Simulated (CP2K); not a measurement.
CP2K run on Sr (Fm-3m, 1 atom in the cell): zone-centre phonon calculation.

Method: PBE, GPW, DZVP-MOLOPT-SR-GTH basis, GTH-PBE potentials (GTH_POTENTIALS) (CP2K 2026.2).

```
CELL_PARAMETERS angstrom
      4.19149     0.00000     0.00000
      2.09575     3.62994     0.00000
      2.09575     1.20998     3.42234
ATOMIC_POSITIONS crystal
  Sr 0.00000 0.00000 0.00000
```

Reference input (self-consistent single point, DFT PBE, GPW, DZVP-MOLOPT-SR-GTH basis, GTH-PBE potentials (GTH_POTENTIALS)): CUTOFF = 500 Ry; REL_CUTOFF = 60 Ry; SMEAR/METHOD = FERMI_DIRAC; ELECTRONIC_TEMPERATURE = 1160.45 K; KPOINTS/SCHEME = MONKHORST-PACK 8 8 8; GAMMA_CENTERED = T; XC_FUNCTIONAL = PBE; Sr/BASIS_SET = DZVP-MOLOPT-SR-GTH-q10; Sr/POTENTIAL = GTH-PBE-q10; METHOD = GPW; EPS_DEFAULT = 1e-10; NGRIDS = 5. This run's input differs from it in these lines:

```diff
@@ -2,3 +2,3 @@
   PROJECT calc
-  RUN_TYPE ENERGY_FORCE
+  RUN_TYPE VIBRATIONAL_ANALYSIS
   PRINT_LEVEL MEDIUM
@@ -7,3 +7,2 @@
   METHOD Quickstep
-  STRESS_TENSOR ANALYTICAL
   &DFT
@@ -14,2 +13,3 @@
       EPS_DEFAULT 1E-10
+      EXTRAPOLATION USE_GUESS
     &END QS
@@ -22,3 +22,3 @@
       SCF_GUESS ATOMIC
-      EPS_SCF 1E-7
+      EPS_SCF 1E-8
       MAX_SCF 100
@@ -48,12 +48,2 @@
     &PRINT
-      &MO
-        EIGENVALUES T
-        OCCUPATION_NUMBERS T
-        NDIGITS 8
-        FILENAME mo
-        &EACH
-          QS_SCF 0
-        &END EACH
-        ADD_LAST NUMERIC
-      &END MO
       &MULLIKEN ON
@@ -80,6 +70,13 @@
     &END FORCES
-    &STRESS_TENSOR ON
-    &END STRESS_TENSOR
   &END PRINT
 &END FORCE_EVAL
+&VIBRATIONAL_ANALYSIS
+  DX 0.01
+  FULLY_PERIODIC T
+  NPROC_REP 1
+  &PRINT
+    &PROGRAM_RUN_INFO ON
+    &END PROGRAM_RUN_INFO
+  &END PRINT
+&END VIBRATIONAL_ANALYSIS
```

Output, abridged:

```
 GLOBAL| Method name                                                        CP2K
 GLOBAL| Project name                                                       calc
 GLOBAL| Run type                                           VIBRATIONAL_ANALYSIS

 CELL| Volume [angstrom^3]:                                            52.070368
   [... lines left out ...]
 VIB|                                     Total energy:         -30.723895497624
 VIB|    ATOM                            X                Y                Z
 VIB|      Sr                      0.000007128     -0.000000004     -0.000000003
 VIB| REPLICA Nr.    1- Energy and Forces for particle:    1  coordinate: Y - DY
 VIB|                                     Total energy:         -30.723895497595
 VIB|    ATOM                            X                Y                Z
 VIB|      Sr                     -0.000000004      0.000007133      0.000000019
 VIB| REPLICA Nr.    1- Energy and Forces for particle:    1  coordinate: Z - DZ
 VIB|                                     Total energy:         -30.723895497622
 VIB|    ATOM                            X                Y                Z
 VIB|      Sr                     -0.000000003     -0.000000002      0.000007120
 VIB|
  Minimum Structure - Energy and Forces:
 VIB|                                     Total energy:         -30.723895534822
 VIB|    ATOM                            X                Y                Z
 VIB|      Sr                     -0.000000000     -0.000000000      0.000000000

 VIB| Hessian (before multiplying by 1E6/(sqrt(mass_i)*sqrt(mass_j)))

                   1             2             3
     1 Sr   7.128337E-04 -4.236245E-07 -2.989244E-07
     2 Sr  -4.268108E-07  7.133403E-04 -1.725115E-07
     3 Sr  -3.018005E-07  1.921024E-06  7.120009E-04

 VIB| Hessian in cartesian coordinates (mass weighted)

                   1             2             3
     1 Sr   4.462979E-03 -2.652270E-06 -1.871535E-06
     2 Sr  -2.672219E-06  4.466151E-03 -1.080077E-06
     3 Sr  -1.889543E-06  1.202734E-05  4.457765E-03

 VIB| Cartesian Low frequencies ---
 VIB|  4.4567724E-03  4.4624677E-03  4.4676552E-03

 VIB| Eigenvectors before removal of rotations and translations

                   1             2             3
     1 Sr   3.625129E-01  7.910078E-01 -4.928399E-01
     2 Sr   2.071696E-01  4.471857E-01  8.701182E-01
     3 Sr   9.086612E-01 -4.175305E-01 -1.762168E-03
 VIB| No further vibrational info. Detected a single atom
```

The run gives no vibrational frequencies, since a cell with one atom has only the three acoustic modes at the zone centre. These are rigid translations, so the exact Hessian is zero. The small nonzero Hessian printed here is a numerical artefact of the finite real-space grid, not a restoring force of the crystal.

The starting cell comes from a database of computed structures (which also holds hypothetical and non-ambient phases and stackings), without a prior relaxation at this level. Its lattice was rescaled by a random factor within 2.5 % of one. Values carry the incompleteness of an atom-centred basis.

Cost on one core of a shared machine: roughly 2 min.
